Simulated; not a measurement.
These are PBE (plane waves to 420 eV, PAW) values and carry that method's errors.

Host crystal: wurtzite ZnO, with a band gap (PBE, scalar-relativistic without spin-orbit coupling).

Planar average of the electrostatic potential across the slab, in eV from the Fermi level, for Cl on the 1x1 (10-10) surface of wurtzite ZnO (cut with top plane O + Zn), one in a 2x1 cell, started at the site 'hollow O-O-Zn-Zn-Zn':

```json
[
 {"z (Å)": "5.05", "V (eV)": "5.78"},
 {"z (Å)": "5.34", "V (eV)": "5.78"},
 {"z (Å)": "5.64", "V (eV)": "5.78"},
 {"z (Å)": "5.94", "V (eV)": "5.78"},
 {"z (Å)": "6.23", "V (eV)": "5.78"},
 {"z (Å)": "6.53", "V (eV)": "5.78"},
 {"z (Å)": "6.83", "V (eV)": "5.78"},
 {"z (Å)": "7.12", "V (eV)": "5.77"},
 {"z (Å)": "7.42", "V (eV)": "5.76"},
 {"z (Å)": "7.72", "V (eV)": "5.72"},
 {"z (Å)": "8.02", "V (eV)": "5.64"},
 {"z (Å)": "8.31", "V (eV)": "5.44"},
 {"z (Å)": "8.61", "V (eV)": "4.91"},
 {"z (Å)": "8.91", "V (eV)": "3.38"},
 {"z (Å)": "9.20", "V (eV)": "-0.85"},
 {"z (Å)": "9.50", "V (eV)": "-5.22"},
 {"z (Å)": "9.80", "V (eV)": "-8.22"},
 {"z (Å)": "10.09", "V (eV)": "-9.63"},
 {"z (Å)": "10.39", "V (eV)": "-8.88"},
 {"z (Å)": "10.69", "V (eV)": "-5.32"},
 {"z (Å)": "10.98", "V (eV)": "-0.56"},
 {"z (Å)": "11.28", "V (eV)": "2.67"},
 {"z (Å)": "11.58", "V (eV)": "2.47"},
 {"z (Å)": "11.88", "V (eV)": "-0.99"},
 {"z (Å)": "12.17", "V (eV)": "-4.71"},
 {"z (Å)": "12.47", "V (eV)": "-6.72"},
 {"z (Å)": "12.77", "V (eV)": "-7.37"},
 {"z (Å)": "13.06", "V (eV)": "-7.16"},
 {"z (Å)": "13.36", "V (eV)": "-5.96"},
 {"z (Å)": "13.66", "V (eV)": "-2.95"},
 {"z (Å)": "13.95", "V (eV)": "1.11"},
 {"z (Å)": "14.25", "V (eV)": "2.89"},
 {"z (Å)": "14.55", "V (eV)": "1.12"},
 {"z (Å)": "14.84", "V (eV)": "-2.82"},
 {"z (Å)": "15.14", "V (eV)": "-5.66"},
 {"z (Å)": "15.44", "V (eV)": "-6.62"},
 {"z (Å)": "15.73", "V (eV)": "-6.96"},
 {"z (Å)": "16.03", "V (eV)": "-6.38"},
 {"z (Å)": "16.33", "V (eV)": "-4.41"},
 {"z (Å)": "16.62", "V (eV)": "-0.81"},
 {"z (Å)": "16.92", "V (eV)": "2.27"},
 {"z (Å)": "17.22", "V (eV)": "2.48"},
 {"z (Å)": "17.52", "V (eV)": "-0.32"},
 {"z (Å)": "17.81", "V (eV)": "-3.74"},
 {"z (Å)": "18.11", "V (eV)": "-6.01"},
 {"z (Å)": "18.41", "V (eV)": "-7.93"},
 {"z (Å)": "18.70", "V (eV)": "-7.69"},
 {"z (Å)": "19.00", "V (eV)": "-4.99"},
 {"z (Å)": "19.30", "V (eV)": "-1.31"},
 {"z (Å)": "19.59", "V (eV)": "2.14"},
 {"z (Å)": "19.89", "V (eV)": "4.20"},
 {"z (Å)": "20.19", "V (eV)": "4.11"},
 {"z (Å)": "20.48", "V (eV)": "3.45"},
 {"z (Å)": "20.78", "V (eV)": "3.33"},
 {"z (Å)": "21.08", "V (eV)": "4.06"},
 {"z (Å)": "21.38", "V (eV)": "5.44"},
 {"z (Å)": "21.67", "V (eV)": "6.52"},
 {"z (Å)": "21.97", "V (eV)": "6.90"},
 {"z (Å)": "22.27", "V (eV)": "7.04"},
 {"z (Å)": "22.56", "V (eV)": "7.09"},
 {"z (Å)": "22.86", "V (eV)": "7.11"},
 {"z (Å)": "23.16", "V (eV)": "7.12"},
 {"z (Å)": "23.45", "V (eV)": "7.12"},
 {"z (Å)": "23.75", "V (eV)": "7.12"},
 {"z (Å)": "24.05", "V (eV)": "7.12"},
 {"z (Å)": "24.34", "V (eV)": "7.12"},
 {"z (Å)": "24.64", "V (eV)": "7.12"},
 {"z (Å)": "24.94", "V (eV)": "7.12"},
 {"z (Å)": "25.23", "V (eV)": "7.12"}
]
```

Model: 33-atom slab, 9.4 Å thick at the start under the adsorbate (thin: gaps and levels are the slab's own), 3x4x1 mesh, Fermi-Dirac 0.01 eV, dipole correction, 16 atoms held, the rest relaxed; symmetry of the start imposed; spin-polarised, ending with about 0.7 μB a cell, a value that depends on the mesh; orders that need a larger cell were not tried, no spin-orbit, no U, no dispersion correction. The slab shows no gap over 0.04 eV on its mesh. At the end it is bonded to 2 Zn. In PBE it is, or lies within 0.03 eV of, the lowest of the starts that converged.

Q: The surface cell has an area of 34.72 Å². What dipole along the normal does the step between the two vacuum levels imply?

A: the top vacuum level lies 1.34 eV above the bottom one; p = −ε₀ A ΔV (ε₀ = 0.005526 e/(V·Å)) gives -0.26 e·Å a cell.
